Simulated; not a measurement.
rock salt NaI, (110) cell, on its own PBE lattice.

```xyz
4
Lattice="4.6174 0.0000 0.0000 0.0000 6.5300 0.0000 0.0000 0.0000 4.6174" Properties=species:S:1:pos:R:3 pbc="T T T"
Na     0.0000     0.0000     0.0000
I      0.0000     3.2650     0.0000
Na     2.3087     3.2650     2.3087
I      2.3087     0.0000     2.3087
```

Methods: PBE (plane waves to 420 eV, PAW); PBE with spin-orbit coupling (plane waves to 420 eV, PAW); HSE06 (plane waves to 420 eV, PAW). Geometries and values that name no level are of the first. Values not marked SOC have no spin–orbit coupling; PBE gaps are too small against experiment. Its k-point mesh 7×5×7, Fermi–Dirac width 0.01 eV. HSE06 ran on meshes of its own (4×3×4); its edges and gaps are taken over the mesh and over extra points off it, mostly where PBE has its edges.

All levels ran on one geometry.

```json
[
 {"level": "PBE", "mesh": "7×5×7", "gap (eV)": "3.58", "valence edge over the mean potential (eV)": "-1.34", "conduction edge (eV)": "2.23"},
 {"level": "HSE06", "mesh": "4×3×4", "gap (eV)": "4.60", "valence edge over the mean potential (eV)": "-2.04", "conduction edge (eV)": "2.56"},
 {"level": "PBE+SOC", "mesh": "7×5×7", "gap (eV)": "3.24", "valence edge over the mean potential (eV)": "-1.01", "conduction edge (eV)": "2.23"}
]
```
